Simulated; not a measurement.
## MgSe, response to strain

Consider MgSe in the rock salt structure (space group Fm-3m, No. 225; a = 5.3913 Å). Axes: x, y, z lie along the cube axes.

Strains are applied to the cell and any free atomic positions relax; under biaxial strain the out-of-plane vector relaxes too.

Level of theory: LDA (PAW; 420 eV plane waves; no spin-orbit coupling).

Notes on the quantities. in-plane stress: mean in-plane stress (compression positive); energy relative to the base: free energy F.

```csv
variant,in-plane stress,band gap,energy relative to the base,ratio −ε⊥/ε∥
base,–,1.72 eV,0 meV/atom,–
"biaxial strain −2.50 %, plane normal [001], relaxed out of plane",+4.5 GPa,1.60 eV,+13 meV/atom,0.55
"biaxial strain −1.50 %, plane normal [001], relaxed out of plane",+2.5 GPa,1.64 eV,(withheld),0.54
"biaxial strain −1.00 %, plane normal [001], relaxed out of plane",+1.6 GPa,1.67 eV,(withheld),0.54
"biaxial strain −0.50 %, plane normal [001], relaxed out of plane",+0.8 GPa,(withheld),+0.5 meV/atom,–
"biaxial strain +0.50 %, plane normal [001], relaxed out of plane",-0.7 GPa,1.67 eV,+0.5 meV/atom,–
"biaxial strain +1.00 %, plane normal [001], relaxed out of plane",-1.4 GPa,1.62 eV,+1.8 meV/atom,0.51
"biaxial strain +1.50 %, plane normal [001], relaxed out of plane",-2.1 GPa,1.58 eV,+3.9 meV/atom,0.51
"biaxial strain +2.00 %, plane normal [001], relaxed out of plane",-2.7 GPa,1.54 eV,+6.9 meV/atom,0.51
"biaxial strain +3.00 %, plane normal [001], relaxed out of plane",-3.8 GPa,1.46 eV,+15 meV/atom,0.50
```

**Question.** Fill in the withheld entries from the trend.

**Answer.** 
- biaxial strain −1.50 %, plane normal [001], relaxed out of plane, energy relative to the base: +4.5 meV/atom
- biaxial strain −1.00 %, plane normal [001], relaxed out of plane, energy relative to the base: +1.9 meV/atom
- biaxial strain −0.50 %, plane normal [001], relaxed out of plane, band gap: 1.69 eV

No phonon test of stability was made.
